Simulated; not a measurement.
A structure of Sb2Te3 on MgI2 (MgI2 octahedral (1T); facing atoms over hollows or bridges; layers strained to one cell) off equilibrium:

```xyz
8
Lattice="4.1333 0.0000 0.0000 -2.0667 3.5795 0.0000 0.0000 0.0000 31.9000" Properties=species:S:1:pos:R:3 pbc="T T T"
I      2.0667     1.1932     9.0000
Mg     0.0000     0.0000    10.7000
I      0.0000     2.3864    12.4000
Te     2.0667     1.1932    15.5000
Sb     0.0000     0.0000    17.2000
Te     0.0000     2.3864    19.2000
Sb     2.0667     1.1932    21.2000
Te     0.0000     0.0000    22.9000
```

Method: PBE+D3(BJ) (plane waves to 420 eV, PAW). Spin–orbit coupling is left out. Its k-point mesh 9×9×1, Fermi–Dirac width 0.01 eV. A dipole correction is on.

Question: What forces act on the atoms (eV/Å, in the order given)?

Answer: 
| atom | Fx | Fy | Fz |
|---|---|---|---|
| I1 | 0.000 | 0.000 | 0.106 |
| Mg2 | 0.000 | 0.000 | -0.003 |
| I3 | 0.000 | 0.000 | -0.212 |
| Te4 | 0.000 | 0.000 | -0.355 |
| Sb5 | 0.000 | 0.000 | 0.323 |
| Te6 | 0.000 | 0.000 | -0.014 |
| Sb7 | 0.000 | 0.000 | -0.309 |
| Te8 | 0.000 | 0.000 | 0.464 |
